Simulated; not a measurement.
The reference is Au in the fcc (Cu type) structure (space group Fm-3m, No. 225; a = 4.158 Å; relaxed with 0.1 eV smearing). Axes: x, y, z lie along the cube axes.

Level of theory: Kohn–Sham DFT with the PBE functional, run with PAW and 420 eV plane waves, no spin-orbit coupling.

Before the change:

```
Item                              Value
-----------------------------  --------
Shortest interatomic distance  294.0 pm
```

Now apply this change: biaxial strain −1.25 %, plane normal [111], relaxed out of plane (Cartesian); in-plane vectors clamped, the third vector and the atoms free.

Predict the new out-of-plane strain and shortest interatomic distance.

The out-of-plane strain is +1.88 %; the shortest interatomic distance falls by 3.7 pm (294.0 pm → 290.3 pm).

Stability against distortions was not tested.
